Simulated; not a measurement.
Input and output of a dielectric-response calculation for Br (Cmce, 4 atoms in the cell).

Computed with PBE (plane waves, PAW).

```yaml
crystal:
  lattice:
    - [2.23328, -3.32499, 0.00000]
    - [2.23328, 3.32499, 0.00000]
    - [0.00000, 0.00000, 8.69384]
  atoms:
    - { symbol: Br, position: [0.86100, 0.86100, 0.88900] }
    - { symbol: Br, position: [0.63900, 0.63900, 0.38900] }
    - { symbol: Br, position: [0.36100, 0.36100, 0.61100] }
    - { symbol: Br, position: [0.13900, 0.13900, 0.11100] }
```

Reference input (self-consistent single point, DFT, PBE, plane waves, default PAW files): basis.ecutwfc = 30.9 Ry; kpoints.mp_grid.grid = 7 7 3; hamiltonian.xc = pbe; hamiltonian.pseudopotentials = {kind: paw} (the program's default PAW files); scf.occupations.method = fermi_dirac; scf.occupations.width = 0.0015 Ry. This run's input differs from it in these lines:

Input:
```diff
@@ -13,3 +13,3 @@
 kpoints:
-  mp_grid: { grid: [7, 7, 3] }
+  mp_grid: { grid: [4, 4, 2] }
 hamiltonian:
@@ -18,7 +18,4 @@
 scf:
-  occupations: { method: fermi_dirac, width: 0.0015 Ry }
-output:
-  forces: true
-  eigenvalues: true
-  stress: true
+  occupations: { method: fixed }
+dielectric: {}
```

The program printed (abridged):

```
SCF iter   1: F=—  HF=-11132.519955 eV  |F-HF|=—  |Δ(HF+E_count)|=         —  Δρ=1.30e-3  dr2=1.40e-3  ethr=1.77e-3  ⟨swp⟩=5.1  Hψ=1700  notcnv=0  defer=40
all-band conjugate gradients solve this SCF's bands
preconditioner: auto → Resta (q_TF=auto, 2.115 Å⁻¹)
SCF iter   2: F=—  HF=-11132.522205 eV  |F-HF|=—  |Δ(HF+E_count)|=   2.25e-3  Δρ=6.65e-4  dr2=3.95e-4  ethr=4.99e-6  ⟨swp⟩=3.5  Hψ=1045  notcnv=0  defer=40
   [... lines left out ...]
SCF iter   5: F=—  HF=-11132.522578 eV  |F-HF|=—  |Δ(HF+E_count)|=   4.07e-6  Δρ=1.09e-5  dr2=1.57e-7  ethr=1.81e-8  ⟨swp⟩=3.0  Hψ=711  notcnv=0  defer=39
SCF iter   6: F=—  HF=-11132.522577 eV  |F-HF|=—  |Δ(HF+E_count)|=   1.83e-6  Δρ=2.04e-6  dr2=6.16e-9  ethr=5.62e-10  ⟨swp⟩=2.0  Hψ=640  notcnv=0  defer=34
SCF iter   7: F=—  HF=-11132.522577 eV  |F-HF|=—  |Δ(HF+E_count)|=   4.01e-9  Δρ=4.30e-7  dr2=2.16e-10  ethr=2.20e-11  ⟨swp⟩=2.0  Hψ=554  notcnv=0  defer=34
SCF iter   8: F=-11132.522577 eV  HF=-11132.522577 eV  |F-HF|=1.82e-12  |Δ(HF+E_count)|=  6.91e-11  Δρ=5.58e-8  dr2=3.33e-12  ethr=1.00e-12  ⟨swp⟩=6.3  Hψ=1425  notcnv=0
SCF 1 converged in 8 iterations: F = -11132.522577 eV  dr2 = 3.33e-12
DFPT response loops at Γ: preconditioner auto → Resta (q_TF=auto, 2.115 Å⁻¹)  ε∞=5.8 (no band partly filled) …
── the response to a field inside a basis, on 6×6×4 k-points: an SCF that follows is theirs, and a resumed run solves both again ──
Crystal: 4 atoms, lattice volume = 129.115 Å³
Bands: 15, of which v1, the nominal top of the filled ones, is band 14 counted from 1 (13 counted from 0)
k-points: 24 of 144
Initial density: handed on by an earlier stage of this run
Initial wavefunctions: pseudopotential atomic-orbital guess (no wavefunctions were taken with the density)
Eigensolver: Dense (24 Hₖ)
   [... lines left out ...]
Free energy (F): -11132.522577 eV
Fermi energy:    2.053586 eV
   [... lines left out ...]
        -1.18327    0.00000    0.00000
    site 3:
        -0.00000    0.00000    0.71632
         0.00000   -0.00000   -0.00000
         1.18327   -0.00000   -0.00000
  Z* charge neutrality: 6.393e-3 e pre-enforcement
  solved inside a basis spanned on kpoints, on 6×6×4 k-points, its susceptibility summed on 12×12×6: ε∞ is read to err by 3.3e-2, Z* by 1.0e-2 e (field_mesh …
```

The ground state converged in 8 iterations.

Summary of the result:
* **Free energy E − TS (on the zero of these files)**: -11132.5226 eV
* **Top of the valence band (on the code's own zero)**: 2.05 eV
* **Gap on the k-point mesh**: 1.78 eV
* **ε∞ with ions clamped, solved on 6×6×4 k-points with the susceptibility summed on 12×12×6 (xx, yy, zz)**: 5.08, 2.78, 8.65
* **Born charges from the same response (mean of the diagonal, e)**: Br 0.00, Br 0.00, Br 0.00, Br 0.00; the off-diagonal xz and zx elements are not zero (0.72 and 1.18 in size)

The starting cell has typed, rounded lattice constants, without a prior relaxation at this level. Its lattice was rescaled by up to half a per cent.

Cost on one core of a shared machine: roughly 60 s.
